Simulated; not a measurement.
Reference: BP (F-43m), r2SCAN with spin-orbit coupling, rigid bands (plane waves, PAW); axes and stresses refer to this cell.

```yaml
crystal:
  lattice:
    - [0.00000, 2.26008, 2.26008]
    - [2.26008, 0.00000, 2.26008]
    - [2.26008, 2.26008, 0.00000]
  atoms:
    - { symbol: B, position: [0.00000, 0.00000, 0.00000] }
    - { symbol: P, position: [0.25000, 0.25000, 0.25000] }
```

The hole conductivity mass is 0.40 mₑ and the band gap is 1.38 eV. The Seebeck coefficient, n-type 1e19 cm⁻³ is -336 μV/K.

Problem. Change: biaxial stress in (111) of -16 GPa (compression positive). What happens to hole conductivity mass, band gap, Seebeck coefficient, n-type 1e19 cm⁻³?

Solution. hole conductivity mass falls to 0.33 mₑ; band gap drops to 1.19 eV; Seebeck coefficient, n-type 1e19 cm⁻³ increases in size to -370 μV/K.

Problem. Change: biaxial stress in (111) of -8 GPa (compression positive). What happens to hole conductivity mass, band gap, Seebeck coefficient, n-type 1e19 cm⁻³?

Solution. hole conductivity mass drops to 0.33 mₑ; band gap decreases to 1.30 eV; Seebeck coefficient, n-type 1e19 cm⁻³ grows in size to -348 μV/K.

Problem. Change: uniaxial stress along [001] of -20 GPa (compression positive). What happens to hole conductivity mass, band gap, Seebeck coefficient, n-type 1e19 cm⁻³?

Solution. hole conductivity mass drops to 0.30 mₑ; band gap falls to 0.88 eV; Seebeck coefficient, n-type 1e19 cm⁻³ shrinks in size to -294 μV/K.

Problem. Change: uniaxial stress along [110] of -12 GPa (compression positive). What happens to hole conductivity mass, band gap, Seebeck coefficient, n-type 1e19 cm⁻³?

Solution. hole conductivity mass shrinks to 0.34 mₑ; band gap decreases to 0.94 eV; Seebeck coefficient, n-type 1e19 cm⁻³ falls in size to -284 μV/K.

Masses are for dilute carriers at 300 K, harmonic means over directions unless an axis is named. Seebeck coefficients are for the stated density at 300 K, with one relaxation time for all states and whether or not that doping can be reached. Stresses and pressures are the targets of the relaxation.  The structure type is held under load, also where the real crystal would transform.
